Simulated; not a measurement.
```
CELL_PARAMETERS angstrom
      8.68410     0.00000     0.00000
     -4.34205     7.52065     0.00000
      0.00000     0.00000    27.93000
ATOMIC_POSITIONS crystal
  Se 0.23793 0.04712 0.32075
  Se 0.38044 0.47615 0.32086
  Se 0.52385 0.90429 0.32086
  Se 0.66667 0.33333 0.32080
  Se 0.80918 0.76207 0.32075
  Se 0.95288 0.19082 0.32075
  Se 0.09571 0.61956 0.32086
  Mo 0.19063 0.23765 0.38078
  Mo 0.33333 0.66667 0.38106
  Mo 0.47594 0.09443 0.38072
  Mo 0.61850 0.52406 0.38072
  Mo 0.76235 0.95298 0.38078
  Mo 0.90557 0.38150 0.38072
  Mo 0.04702 0.80937 0.38078
  Se 0.23784 0.04637 0.44080
  Se 0.37998 0.47482 0.44085
  Se 0.52518 0.90516 0.44085
  Se 0.66667 0.33333 0.44001
  Se 0.80853 0.76216 0.44080
  Se 0.95363 0.19147 0.44080
  Se 0.09484 0.62002 0.44085
  Se 0.95363 0.76216 0.55920
  Se 0.80853 0.04637 0.55920
  Se 0.09484 0.47482 0.55915
  Se 0.37998 0.90516 0.55915
  Se 0.23784 0.19147 0.55920
  Se 0.52518 0.62002 0.55915
  Se 0.66667 0.33333 0.55999
  Mo 0.90557 0.52406 0.61928
  Mo 0.76235 0.80937 0.61922
  Mo 0.04702 0.23765 0.61922
  Mo 0.33333 0.66667 0.61894
  Mo 0.19063 0.95298 0.61922
  Mo 0.47594 0.38150 0.61928
  Mo 0.61850 0.09443 0.61928
  Se 0.95288 0.76207 0.67925
  Se 0.80918 0.04712 0.67925
  Se 0.09571 0.47615 0.67914
  Se 0.38044 0.90429 0.67914
  Se 0.23793 0.19082 0.67925
  Se 0.52385 0.61956 0.67914
  Se 0.66667 0.33333 0.67920
```

These are PBE+D3(BJ) (plane waves to 420 eV, PAW) values and carry that method's errors. No spin–orbit coupling; the runs are not spin-polarised; PBE gaps are too small against experiment. Its k-point mesh 4×4×1, Fermi–Dirac width 0.01 eV. A dipole correction is on.

Q: Name the layers and their stacking, and give its binding and gap.

A: 2 layers of MoSe2, twisted by 21.8° from the antiparallel setting (MoSe2 trigonal-prismatic (1H)).
step of the vacuum level across the stack (top less bottom): 0.00 eV
interaction energy of the frozen layers: -27.9 meV/Å²
interaction energy without the D3 term at this geometry: +6.0 meV/Å²
PBE gap over the mesh and listed points off it: 1.38 eV
valence and conduction edges under the vacuum level of the lower face: 5.19 and 3.81 eV
